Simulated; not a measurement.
**Pulling apart rock-salt MgO on a (100) plane**

A periodic column of 12 atoms of rock-salt MgO on a (100) plane, 12.8 Å high with a cross-section of 9.05 Å², is opened rigidly by δ between two planes (MgO and MgO) that lie 2.13 Å apart in the crystal; no atom relaxes. E is the energy per area over the closed crystal. It reaches 1.80 J/m² at δ = 3.5 Å and 1.807 J/m² at 7 Å, which is taken as W, the work of separation into unrelaxed faces. Rose's binding relation, made for metals, has E = W·[1 - (1 + t)·exp(-t)] with t = δ/λ, so each row gives a t, and t should be a line through zero in δ. At large t a small error in W moves t much: 1 % in W is about 0.05 at t = 3. Calculation: PBE (plane waves to 420 eV, PAW). All rows share a 9×9×3 k mesh and Fermi-Dirac smearing of 0.05 eV (energies taken to zero smearing), without spin polarisation or spin-orbit coupling.

| δ (Å) | t | E (J/m²) |
|---|---|---|
| 0.30 | 0.77 | 0.327 |
| 0.45 | 1.15 | 0.575 |
| 0.60 | 1.51 | 0.807 |
| 0.80 | 1.99 | 1.070 |
| 1.00 | 2.47 | 1.275 |
| 1.70 | ? | ? |

Fit t of the 5 rows that show it with a straight line. With u = δ - 0.63, the rows have u = -0.33000, -0.18000, -0.03000, 0.17000, 0.37000. Means: u 0, t 1.578. About the means, the sum of products is 0.74580 and the sum of squares of u is 0.30800; the slope is their ratio. Least squares gives t = 1.578 + 2.421·u. Residuals (row less fit): -0.009, 0.008, 0.005, 0.000, -0.004; standard error 0.008 (degrees of freedom: 3). The slope gives λ = 0.41 Å, and the line's value at δ = 0 is 0.05, where the relation has zero. The relation's largest opening stress is W/(e·λ) = 1.807/(2.718 × 0.41) × 10 = 16 GPa; the steepest step between computed openings has 17 GPa.

Question: Estimate the missing t (δ = 1.70); what did the run itself give?

Answer: u = 1.07000, so t = 1.578 + 2.421 × 1.07000 = 4.168. The calculation gives 4.07, 0.098 below the prediction (3.0 % of the range of t in the table once this row's 4.07 is filled in). The row lies outside the fitted rows, so this is an extrapolation.

 Openings of 0.15, 1.3, 2.2 and 2.8 Å were run too and aren't shown. Only series are tabulated where E rises all the way to W of 0.6 J/m² or more and the shown t lie near a line through zero, so the table doesn't show how often the relation holds.

In energy, the predicted t means E = 1.807 × [1 - (1 + 4.17)·exp(-4.17)] = 1.66 J/m², against 1.65 J/m² from the run.

Each row is one calculation, so residuals can be the form's limits or numerical noise.
